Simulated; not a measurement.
Consider a (0001) superlattice of 4 layers of ZnO and 2 of CdO (both in the wurtzite type), in-plane lattice that of ZnO; the cell holds Zn4O6Cd2 (CdO held in this type, which need not be the stable form).

Computed with PBE (plane waves to 420 eV, PAW). Scalar-relativistic, without spin–orbit coupling; PBE gaps are too small against experiment. Its k-point mesh 12×12×2, Fermi–Dirac width 0.01 eV.

Q: Predict its period and gap.

A: 
- period: 17.12 Å
- in-plane lattice vector: 3.279 Å
- strain of bulk CdO held on this lattice, in plane and along the normal: -10.64 %, then +11.66 %
- PBE gap of the superlattice over the mesh and listed points off it: under 0.05 eV
